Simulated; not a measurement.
A bare Ni wire along [111], 13 atoms a period, off equilibrium:

```yaml
crystal:
  lattice:
    - [15.50000, 0.00000, 0.00000]
    - [0.00000, 16.00000, 0.00000]
    - [0.00000, 0.00000, 6.09682]
  atoms:
    - { symbol: Ni, position: [0.36093, 0.42222, 0.00000], spin: 1.1 }
    - { symbol: Ni, position: [0.36093, 0.57778, 0.00000], spin: 1.1 }
    - { symbol: Ni, position: [0.40729, 0.50000, 0.33333], spin: 1.1 }
    - { symbol: Ni, position: [0.45364, 0.42222, 0.66667], spin: 1.1 }
    - { symbol: Ni, position: [0.45364, 0.57778, 0.66667], spin: 1.1 }
    - { symbol: Ni, position: [0.50000, 0.34444, 0.00000], spin: 1.1 }
    - { symbol: Ni, position: [0.50000, 0.50000, 0.00000], spin: 1.1 }
    - { symbol: Ni, position: [0.50000, 0.65556, 0.00000], spin: 1.1 }
    - { symbol: Ni, position: [0.54636, 0.42222, 0.33333], spin: 1.1 }
    - { symbol: Ni, position: [0.54636, 0.57778, 0.33333], spin: 1.1 }
    - { symbol: Ni, position: [0.59271, 0.50000, 0.66667], spin: 1.1 }
    - { symbol: Ni, position: [0.63907, 0.42222, 0.00000], spin: 1.1 }
    - { symbol: Ni, position: [0.63907, 0.57778, 0.00000], spin: 1.1 }
```

The numbers are results of PBE (plane waves to 420 eV, PAW), not measurements. Mesh 1×1×10. Collinear spin, started with parallel moments. Isolated but for its images some 11 Å away. An idealised model, cut from the bulk lattice. No Hubbard term is applied. Fermi–Dirac width 0.05 eV.

Problem. What forces act on the atoms (eV/Å, in the order given)?

Solution. 
| atom | Fx | Fy | Fz |
|---|---|---|---|
| Ni1 | 1.057 | 0.610 | 0.000 |
| Ni2 | 1.057 | -0.610 | 0.000 |
| Ni3 | 0.676 | 0.000 | 0.050 |
| Ni4 | 0.338 | 0.586 | -0.050 |
| Ni5 | 0.338 | -0.586 | -0.050 |
| Ni6 | 0.000 | 1.220 | 0.000 |
| Ni7 | 0.000 | 0.000 | 0.000 |
| Ni8 | 0.000 | -1.220 | 0.000 |
| Ni9 | -0.338 | 0.586 | 0.050 |
| Ni10 | -0.338 | -0.586 | 0.050 |
| Ni11 | -0.676 | 0.000 | -0.050 |
| Ni12 | -1.057 | 0.610 | 0.000 |
| Ni13 | -1.057 | -0.610 | 0.000 |
